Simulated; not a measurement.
Start from HfC in the rock salt structure (space group Fm-3m, No. 225; a = 4.651 Å; relaxed with 0.1 eV smearing). Axes: x, y, z lie along the cube axes.

Calculations: plane-wave PAW DFT at the PBE level (unnamed code 420 eV), no SOC.

Base values:

| Quantity | Value |
|---|---|
| Shortest interatomic distance | 2.326 Å |

It is then changed as follows: biaxial strain +2.08 %, plane normal [111], relaxed out of plane (Cartesian); in-plane vectors clamped, the third vector and the atoms free.

Q: What happens to the in-plane stress?

A: The mean in-plane stress (compression positive) comes out as -10.0 GPa.

Q: Estimate the effect on the shortest interatomic distance.

A: The shortest interatomic distance goes up by 0.024 Å (2.326 Å → 2.350 Å).

Q: How does this affect the ratio −ε⊥/ε∥?

A: The ratio −ε⊥/ε∥ comes out as 0.52.

No phonon test of stability was made. All final runs are without spin polarisation.
